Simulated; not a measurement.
## CoAgO2: pressure series

The reference is CoAgO2 (space group P6_3/mmc, No. 194; a = 2.843 Å, c = 12.245 Å; non-magnetic; a cell from a computed database, its experimental status unchecked).

Cell and atoms are relaxed at each pressure.

Computed with PBEsol, no SOC.

Notes on the quantities. enthalpy: H = E + PV relative to the base's energy.

```csv
variant,band gap,smallest direct gap,enthalpy,density
base,0.27 eV,0.43 eV,–,7.71 g/cm³
pressure −2 GPa,0.25 eV,0.41 eV,-0.13 eV/atom,7.62 g/cm³
pressure 0.3 GPa,0.27 eV,0.43 eV,+0.02 eV/atom,7.72 g/cm³
pressure 0.7 GPa,0.27 eV,0.43 eV,+0.05 eV/atom,7.73 g/cm³
pressure 1.5 GPa,0.27 eV,0.44 eV,+0.10 eV/atom,7.77 g/cm³
pressure 3 GPa,0.28 eV,0.45 eV,+0.20 eV/atom,7.83 g/cm³
pressure 5 GPa,…,…,+0.33 eV/atom,…
pressure 7.5 GPa,0.30 eV,0.47 eV,+0.49 eV/atom,8.00 g/cm³
```

Q: Complete the table.

A: 
- pressure 5 GPa, band gap: 0.29 eV
- pressure 5 GPa, smallest direct gap: 0.46 eV
- pressure 5 GPa, density: 7.90 g/cm³

Load acts through the strain it causes; cell and atoms are relaxed under it. Stability against distortions was not tested. No other phases were tried under pressure. Seeded moments were not kept for the base. No Hubbard U is applied. All final runs are without spin polarisation. A zero or small gap of CoAgO2 can be the functional's error rather than a property of the material.
